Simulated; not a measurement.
Step 3 of the relaxation of Sc on the Si site in alpha quartz, charge 0: positions (Å) and forces (eV/Å). The numbers are results of PBE, PAW (plane waves to 420 eV), not measurements. 2×2×2 Γ-centred k-points, spin-polarised from a moment of 1 μB. The relaxation began from the geometry relaxed at the charge before, with small random moves.

```
72
Lattice="10.0423 0.0000 0.0000 -5.0211 8.6968 0.0000 0.0000 0.0000 11.0190" Properties=species:S:1:pos:R:3:forces:R:3 pbc="T T T"
Sc    -1.0882     2.0087     1.8596   -0.2163   -0.4383   -0.0986
Si     2.4215     0.1038     3.6297   -0.1130   -0.0882   -0.1216
Si     1.5190     2.2761    -0.0894   -0.0918    0.0069    0.1792
O     -1.2686     3.3179     3.2912    0.2407   -0.1045   -0.0237
O      0.6213     1.5782     1.0529    0.2302    0.2888    0.0167
O      1.4203     1.2312     4.2661    0.0913    0.0823    0.0233
O      0.7582     3.7265     4.9343    0.0918    0.0974    0.0062
O      3.3922     0.7453     2.4861    0.0705    0.0721    0.0321
O      2.9748     2.6171     0.5743   -0.0047    0.0206   -0.0669
Si    -1.1520     1.9798     7.3416   -0.0187   -0.0645   -0.0114
Si     2.4986     0.0050     9.0821   -0.1178   -0.0786    0.0895
Si     1.3135     2.3015     5.4991   -0.1487   -0.1676   -0.0064
O     -1.0260     3.1159     8.5015   -0.0508    0.0549   -0.0636
O      0.2910     1.7138     6.6310    0.0826    0.0782   -0.0431
O      1.6122     1.2083     9.7061    0.1193    0.1304   -0.0401
O      0.8585     3.6563    10.3463    0.0874   -0.1061   -0.0190
O      3.4727     0.6584     7.9576    0.0138    0.0302   -0.0489
O      2.7844     2.5244     6.1480    0.0123    0.0062    0.0150
Si    -3.7431     6.4885     1.8366    0.0535    0.0157   -0.0037
Si    -0.1997     4.4093     3.7933   -0.0312    0.2009    0.0162
Si    -1.2293     6.5845    -0.0297   -0.0706   -0.0903    0.1175
O     -3.5386     7.6682     2.9373    0.0294    0.0271    0.0820
O     -2.3409     6.1792     1.0815    0.0032    0.0777   -0.0625
O     -1.0424     5.6637     4.3749    0.1507    0.0242    0.0266
O     -1.6910     8.1648     4.8359   -0.0610    0.0209    0.0422
O      0.7390     4.9246     2.5429    0.0022   -0.0376    0.0242
O      0.1928     6.8306     0.7176    0.0332   -0.0128   -0.0078
Si    -3.7331     6.4634     7.3310   -0.0052   -0.0084   -0.0089
Si    -0.1400     4.2770     9.2136   -0.0444   -0.0078    0.1664
Si    -1.2022     6.7753     5.5382   -0.0625   -0.0543   -0.0970
O     -3.5704     7.6516     8.4256    0.0163   -0.0365    0.0345
O     -2.3001     6.2173     6.6076    0.0247    0.0468    0.0124
O     -1.1257     5.3596     9.9223    0.0340    0.0520   -0.0997
O     -1.6328     7.9669    10.2290    0.0165    0.0057   -0.0501
O      0.7377     5.0153     8.0636    0.0134    0.0602   -0.1019
O      0.2314     6.9789     6.2803    0.0327   -0.0298    0.0860
Si     3.9471     2.1106     1.7900   -0.0081   -0.0623   -0.0778
Si     7.3009    -0.1566     3.7453    0.0893    0.0719   -0.2672
Si     6.3469     2.3543    -0.1265   -0.1178    0.1032    0.1916
O      4.0224     3.2599     2.9376   -0.0387   -0.0328    0.0055
O      5.4108     1.8310     1.1235    0.0236   -0.0129   -0.0225
O      6.4267     1.0887     4.3390   -0.0278    0.0416    0.1900
O      5.9369     3.6585     4.7736   -0.0938    0.0167    0.0695
O      8.3578     0.3142     2.6188   -0.2875   -0.0453    0.0150
O      7.8294     2.6976     0.4112   -0.0704   -0.2451   -0.0663
Si     3.8628     2.0938     7.2894    0.0350   -0.0160    0.0838
Si     7.3845    -0.0018     9.1876    0.0939   -0.0386    0.0622
Si     6.3935     2.2644     5.4766    0.0618   -0.0062   -0.2305
O      3.8829     3.2812     8.4122   -0.0162    0.0132   -0.1116
O      5.3294     1.8715     6.6384   -0.1252    0.0237    0.0250
O      6.4154     1.1817     9.7532    0.0338   -0.0147    0.0438
O      5.7104     3.7096    10.2748   -0.1003    0.0074    0.0012
O      8.3896     0.5960     8.0482   -0.0139    0.0210    0.0186
O      7.8425     2.4607     6.1881    0.0185    0.0075    0.0847
Si     1.2287     6.3324     1.8699    0.0151    0.0406    0.0228
Si     4.9398     4.3641     3.6965    0.1642   -0.0127   -0.0710
Si     3.7363     6.6367     0.0385   -0.0299    0.1685    0.1434
O      1.2635     7.4464     3.0709    0.1032   -0.0058    0.0203
O      2.6878     6.1130     1.1777   -0.0201   -0.0280   -0.0111
O      3.9329     5.4006     4.4465   -0.0209   -0.0119    0.0470
O      3.1477     7.9091     4.9703   -0.0977   -0.0636    0.0065
O      5.8562     5.1283     2.5984   -0.0772    0.0203    0.0143
O      5.1802     6.9156     0.7332   -0.0431   -0.0825   -0.0509
Si     1.2697     6.3918     7.3968   -0.0197    0.0735   -0.0280
Si     4.7990     4.4165     9.1371    0.1650   -0.0710    0.1293
Si     3.7566     6.5408     5.5931    0.0804    0.1171   -0.1083
O      1.4297     7.5395     8.5375   -0.0111   -0.0365   -0.0306
O      2.7097     6.0272     6.7252   -0.0099   -0.0427    0.0475
O      3.8544     5.5358     9.8531    0.0121    0.0080   -0.0146
O      3.2147     8.0502    10.4242    0.0330    0.0399   -0.1056
O      5.8152     5.0949     8.0554   -0.0854    0.0269   -0.0322
O      5.2018     6.9140     6.2301   -0.0273   -0.0461    0.0105
```

The cell's energy here lies 0.11 eV above the relaxed end, reached after 6 steps.
